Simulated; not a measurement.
# Worked example: self-consistent single point of Y₃Si (Pm-3m, 4 atoms in the cell) in the unnamed code

Computed with LDA (PW92), PAW files made with PBE (plane waves; the unnamed code).

This input was run:

Unnamed-code input:
```yaml
# Y3Si
crystal:
  lattice:
    - [4.56842800, 0.00000000, 0.00000000]
    - [0.00000000, 4.56842800, 0.00000000]
    - [0.00000000, 0.00000000, 4.56842800]
  atoms:
    - { symbol: Y, position: [0.00000000, 0.50000000, 0.50000000] }
    - { symbol: Y, position: [0.50000000, 0.00000000, 0.50000000] }
    - { symbol: Y, position: [0.50000000, 0.50000000, 0.00000000] }
    - { symbol: Si, position: [0.00000000, 0.00000000, 0.00000000] }
basis:
  ecutwfc: 420.0
kpoints:
  mp_grid: { grid: [6, 6, 6] }
hamiltonian:
  xc: lda
  pseudopotentials: { paw: { folder: ./paw }, kind: paw }
scf:
  occupations: { method: gaussian, width: 0.272 }
output:
  forces: true
  eigenvalues: true
  stress: true
```

The program printed (abridged):

```
WARN dft: RAYON_NUM_THREADS=1 ignored (pool sized by the plan → 1); use --threads N
Pseudopotentials: kind: paw
Pseudopotential: Y, paw, valence charge 11
Pseudopotential: Si, paw, valence charge 4
Crystal: 4 atoms, lattice volume = 95.346 Å³
Basis set: ecut = 420 eV, 1863 PW (Γ)
Bands: 23, of which v1, the nominal top of the filled ones, is band 19 counted from 1 (18 counted from 0)
Symmetry: 48 space group operations
Space group: Pm-3m (ITA 221), of the structure as read, at distance tolerance 4.6e-5 Å
k-points: 20 of 216
PAW frozen core: Y, regenerated for the run's functional, and the local potential with it
PAW frozen core: Si, regenerated for the run's functional, and the local potential with it
Initial density: superposition of atomic densities (chi_scale 0.1, normalization cell, long waves kept (reshape's long-wave potential 0.00 eV rms))
Initial wavefunctions: pseudopotential atomic-orbital guess
Eigensolver: davidson
Functional: x = slater, c = lda
SCF iter   1: F=—  HF=-11847.096795 eV  |F-HF|=—  |Δ(HF+E_count)|=         —  Δρ=2.01e-2  dr2=9.71e-1  ethr=3.10e-3  ⟨swp⟩=5.0  Hψ=2029  notcnv=0
all-band conjugate gradients solve this SCF's bands
preconditioner: auto → Kerker (q_TF=auto, 2.330 Å⁻¹)
SCF iter   2: F=—  HF=-11846.918948 eV  |F-HF|=—  |Δ(HF+E_count)|=   1.78e-1  Δρ=1.24e-2  dr2=3.67e-1  ethr=2.63e-3  ⟨swp⟩=1.1  Hψ=621  notcnv=0
SCF iter   3: F=—  HF=-11846.802582 eV  |F-HF|=—  |Δ(HF+E_count)|=   1.16e-1  Δρ=1.94e-3  dr2=6.47e-3  ethr=9.92e-4  ⟨swp⟩=2.0  Hψ=607  notcnv=0
SCF iter   4: F=—  HF=-11846.800414 eV  |F-HF|=—  |Δ(HF+E_count)|=   2.17e-3  Δρ=3.96e-4  dr2=1.95e-4  ethr=1.75e-5  ⟨swp⟩=2.6  Hψ=867  notcnv=0
SCF iter   5: F=—  HF=-11846.800353 eV  |F-HF|=—  |Δ(HF+E_count)|=   6.05e-5  Δρ=7.46e-5  dr2=6.75e-6  ethr=5.27e-7  ⟨swp⟩=2.0  Hψ=605  notcnv=0
SCF iter   6: F=—  HF=-11846.800354 eV  |F-HF|=—  |Δ(HF+E_count)|=   9.20e-7  Δρ=1.57e-5  dr2=3.39e-7  ethr=1.82e-8  ⟨swp⟩=2.6  Hψ=814  notcnv=0
SCF iter   7: F=-11846.800354 eV  HF=-11846.800354 eV  |F-HF|=2.71e-9  |Δ(HF+E_count)|=   6.09e-8  Δρ=2.38e-6  dr2=6.36e-9  ethr=2.70e-10  ⟨swp⟩=5.2  Hψ=1797  notcnv=0
SCF 1 converged in 7 iterations: F = -11846.800354 eV  dr2 = 6.36e-9
SCF converged after 7 iterations
Free energy (F): -11846.800354 eV
Harris-Foulkes:  -11846.800354 eV  (|F-HF|=2.71e-9)
Internal energy: -11846.643092 eV  (E = F + TS)
E sigma→0 (E₀):  -11846.721723 eV
Entropy (-TS):   -0.157262 eV (-39.316 meV/atom)
Fermi energy:    11.328242 eV
--- Per-component energies (eV) ---
  E_band       = -267.628691
  E_kinetic    = 997.561684
  E_local      = -1689.758480  (includes V_loc(G=0)·N_el)
  E_nonlocal   = 116.835338
  E_hartree    = 551.250667
  E_xc         = -590.321754
  E_vxc        = -667.539824  (∫ρ·V_xc dr)
  E_paw        = -8629.688362  (= ΣΔE_a)
  E_vpaw       = -127.226422  (= ΣTr[D̂ρ^β])
  E_aug_tail   = 0.000102  (compensation charges beyond the density's cutoff)
  E_ewald      = -2603.595372
  E_core_change = 1.073086  (= ΣΔE_core)
  E_smearing   = -0.157262  (= −TS)
  E_closure    = -0.000000  (closes the sum)
  Σ components = -11846.800354   (vs F -11846.800354, Δ=0.00e0)
--- Forces (eV/Å), atoms counted from 1 ---
  atom   1  Y      0.00000000    -0.00000000    -0.00000000
   [... zero for the other atoms too ...]
  max |Σ_I F_I| component: 3.42e-29 eV/Å
--- Stress (GPa, compression-positive) ---
       -1.445605      -0.000000       0.000000
        0.000000      -1.445605       0.000000
        0.000000       0.000000      -1.445605
  P = ⅓ Tr σ = -1.4456 GPa (-14.456 kbar)
  The stress holds the Pulay correction. Without it, at fixed plane waves, as pw.x and ABINIT print it: P = -1.4504 GPa
--- Band table (eV; the first three rows and the last of 20) ---
  k-point 0: bands = ["-30.9461", "-30.7115", "-30.7115", "-11.4464", "-11.4464", "-11.4464", "-10.8201", "-10.8201", "-10.8201", "-10.4709", "-10.4709", "-10.4709", "3.1282", "7.9999", "9.8648", "9.8648", "10.4124", "10.4124", "10.4124", "11.0098", [...]
  k-point 1: bands = ["-30.9323", "-30.7255", "-30.7113", "-11.4102", "-11.4102", "-11.3934", "-10.8351", "-10.8351", "-10.8277", "-10.5492", "-10.4974", "-10.4974", "3.3198", "8.1757", "9.2076", "10.1057", "10.1057", "10.1613", "10.5339", [...]
  k-point 2: bands = ["-30.8968", "-30.7614", "-30.7109", "-11.3218", "-11.3218", "-11.2425", "-10.8837", "-10.8837", "-10.8429", "-10.7501", "-10.5477", "-10.5477", "3.7840", "7.7314", "9.1632", "9.7472", "9.7472", "10.8405", "10.9323", "12.1214", [...]
  k-point 19: bands = ["-30.7878", "-30.7878", "-30.7878", "-11.7904", "-11.3755", "-11.3755", "-11.3755", "-10.4940", "-10.4940", "-10.4940", "-10.4929", "-10.4929", "3.9847", "9.5728", "9.5728", "9.5728", "9.8562", "9.8562", "9.8562", "13.0029", [...]
```

The run converged in 7 iterations.

The starting cell comes from a database of computed structures (which also holds hypothetical and non-ambient phases and stackings), without a prior relaxation at this level. Its lattice was rescaled by a random factor within 2.5 % of one. The unnamed code's pressure includes its estimate of the finite-basis (Pulay) stress.
